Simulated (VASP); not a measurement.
**LiBr: energy against volume**

LiBr (rock salt, Fm-3m, 20.846 Å³/atom and stress up to 0.03 GPa in the relaxed cell, cube axes along x, y and z) under an equal strain ε along all three axes. PBE in VASP (plane waves, PAW), 600 eV, 10×10×10 Γ-centred mesh, Gaussian smearing 0.05 eV; ions are relaxed, or left where forces stay under 0.02 eV/Å, within the symmetry of each cell.

Here V stands for volume and E for E less E0.

```csv
volume (Å³/atom),E less E0 (meV/atom),pressure (GPa)
19.6200,7.25,1.83
19.9218,4.15,1.33
20.2268,1.94,0.87
20.5348,0.57,0.43
20.8459,0.00,0.03
21.1602,0.20,-0.35
21.4776,1.12,-0.70
21.7981,2.74,-1.03
22.1219,5.00,-1.33
22.7789,?,?
```

Fit E of the 9 rows that show it with the third-order Birch-Murnaghan form, a cubic in V^(-2/3). With u = V^(-2/3) - 0.132, the rows have u = 0.005468, 0.004076, 0.002704, 0.001354, 0.000024, -0.001287, -0.002578, -0.003849, -0.005103. Least squares gives E = 0.000 + 124.6·u + 218066·u² + 299110·u³. Residuals (row less fit): 0.000, -0.001, 0.003, 0.001, -0.003, 0.000, -0.003, 0.006, -0.003; standard error 0.004 (degrees of freedom: 5). Its minimum lies at u = -0.000286, so V0 = (0.131714)^(-3/2) = 20.92. There d²E/du² = 435600 and d³E/du³ = 1795000, so B0 = (4/9) × 20.92^(-7/3) × 435600 × 0.160218 = 25.7 GPa (the last factor turns the table's units into GPa), and B0' = 4 + (2/3) × 0.131714 × (1795000)/435600 = 4.4. B0' rests on the cubic coefficient alone and has a standard error of 0.1 from these residuals.

Q: Estimate the missing E (V = 22.7789); what did the run itself give?

A: u = -0.007555, so E = 0.000 + 124.6 × (-0.007555) + 218066 × (-0.007555)² + 299110 × (-0.007555)³ = 11.376 meV/atom. The calculation gives 11.37 meV/atom, 0.006 meV/atom below the prediction (0.1 % of the range of E in the table). The row lies outside the fitted rows, so this is an extrapolation. The scatter of the fitted rows lies at the last printed digit.

Other structures, which can take over under pressure, weren't tried. The same form fitted to the pressure column gives B0' = 4.3; series where the two differ by over 0.4 aren't shown. Rows are the converged runs of the series near zero and its far end, less any whose ions stayed unrelaxed beside relaxed ones; series whose fitted rows scatter by over a few per cent of the range, as at a crossing or softening among them, aren't shown in this form.
